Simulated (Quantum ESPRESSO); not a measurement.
A self-consistent single point of CdTe (R3m, 2 atoms in the cell) with Quantum ESPRESSO.

Method of the run: PBE, SSSP 1.1.2 efficiency (PBE) pseudopotentials (plane waves; Quantum ESPRESSO).

The change in words: lattice scaled by 0.98; K_POINTS: automatic 3 3 3 0 0 0 → automatic 7 7 7 0 0 0. Reference geometry:
```yaml
crystal:
  lattice:
    - [2.29790, -1.32669, 3.75245]
    - [0.00000, 2.65339, 3.75245]
    - [-2.29790, -1.32669, 3.75245]
  atoms:
    - { symbol: Cd, position: [0.00444, 0.00444, 0.00444] }
    - { symbol: Te, position: [0.25000, 0.25000, 0.25000] }
```

Reference input (self-consistent single point, DFT, PBE, plane waves, SSSP 1.1.2 efficiency (PBE) pseudopotentials): ecutwfc = 45 Ry; ecutrho = 360 Ry; occupations = smearing; smearing = fd; degauss = 0.0036749 Ry; potentials = {Cd: Cd.pbe-dn-rrkjus_psl.0.3.1.UPF, Te: Te_pbe_v1.uspp.F.UPF}; K_POINTS = automatic 3 3 3 0 0 0; conv_thr = 1e-09 Ry; mixing_beta = 0.3. This run's input differs from it in these lines:

```diff
@@ -11,3 +11,3 @@
    ibrav = 5,
-   celldm(1) = 8.684799729,
+   celldm(1) = 8.511104804,
    celldm(4) = 0.50000000000,
@@ -29,6 +29,6 @@
 ATOMIC_POSITIONS {bohr}
-Cd    0.000000000    0.000000000    0.094496122
-Te    0.000000000    0.000000000    5.318331964
+Cd    0.000000000    0.000000000    0.092606211
+Te    0.000000000    0.000000000    5.211965979
 K_POINTS {automatic}
-3 3 3  0 0 0
+7 7 7  0 0 0
```

Log, with long lists cut:

```
     Self-consistent Calculation

     iteration #  1     ecut=    45.00 Ry     beta= 0.30

---- Real-time Memory Report at c_bands before calling an iterative solver
           207 MiB given to the printing process from OS
            56 MiB allocation reported by mallinfo(arena+hblkhd)
------------------

     Threshold (ethr) on eigenvalues was too large:
     Diagonalizing with lowered threshold

---- Real-time Memory Report at c_bands before calling an iterative solver
           228 MiB given to the printing process from OS
            68 MiB allocation reported by mallinfo(arena+hblkhd)
------------------

   [... lines left out ...]

---- Real-time Memory Report at c_bands before calling an iterative solver
           242 MiB given to the printing process from OS
            83 MiB allocation reported by mallinfo(arena+hblkhd)
------------------

     total energy              =    -148.79892146 Ry
     estimated scf accuracy    <       0.00000006 Ry

     iteration # 11     ecut=    45.00 Ry     beta= 0.30

---- Real-time Memory Report at c_bands before calling an iterative solver
           243 MiB given to the printing process from OS
            83 MiB allocation reported by mallinfo(arena+hblkhd)
------------------
     End of self-consistent calculation

     the Fermi energy is     6.1411 ev

!    total energy              =    -148.79892152 Ry
     estimated scf accuracy    <          2.1E-10 Ry
     smearing contrib. (-TS)   =      -0.00000008 Ry
     internal energy E=F+TS    =    -148.79892144 Ry

     convergence has been achieved in  11 iterations

     Forces acting on atoms (cartesian axes, Ry/au):

     atom    1 type  1   force =     0.00000000    0.00000000   -0.01230499
     atom    2 type  2   force =     0.00000000    0.00000000    0.01230499

     Total force =     0.017402     Total SCF correction =     0.000005

          total   stress  (Ry/bohr**3)                   (kbar)     P=       50.22
   0.00029555   0.00000000   0.00000000           43.48        0.00        0.00
   0.00000000   0.00029555   0.00000000            0.00       43.48        0.00
   0.00000000   0.00000000   0.00043317            0.00        0.00       63.72

   JOB DONE.
```

The run converged in 11 iterations. Against the reference run the free energy falls by 75.3 meV/atom, the pressure goes from 2.66 to 5.02 GPa, the largest force goes from 0.262 to 0.316 eV/Å and the gap on the mesh goes from 0.682 to 0.905 eV. The fall in energy comes from the denser k-mesh, not from the compression: the 3 3 3 mesh is too coarse for total energies, and squeezing a cell that is already under positive pressure raises its energy. The other differences also mix the two changes.

The starting cell has typed, rounded lattice constants, without a prior relaxation at this level. Its lattice was rescaled by up to half a per cent. One atom was moved a little off its site on purpose. For this run, on top of that: lattice scaled by 0.98. Spin-orbit coupling is off. With a pressure of about 5 GPa the cell is away from its equilibrium volume at this level.

Cost on one core of a shared machine: roughly 50 s.
